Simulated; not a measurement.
Input:

```
Ta
1.0
    4.63713     0.00000     0.00000
    2.31857     4.01588     0.00000
    2.31857    -1.33863     0.97068
Ta
1
Direct
  0.00000   0.00000   0.00000
```

No spin polarisation.

Level of theory: PBE/PAW, no SOC. k-mesh 28×28×28 (Γ-centred); smearing 0.1 eV (Fermi–Dirac).

Problem. What is the computed band gap?

Solution. Zero.

Problem. What is the computed pressure (mean of the normal stresses, compression positive)?

Solution. 2.5 GPa.

Problem. Predict the space group.

Solution. R-3m (No. 166).

The cells carry an imposed strain or load. Whether these cells are dynamically stable was not tested. All final runs are without spin polarisation. The cell was made from Ta in the bcc (W type) structure (space group Im-3m, No. 229) by this change: biaxial strain −1.25 %, plane normal [111], relaxed out of plane.
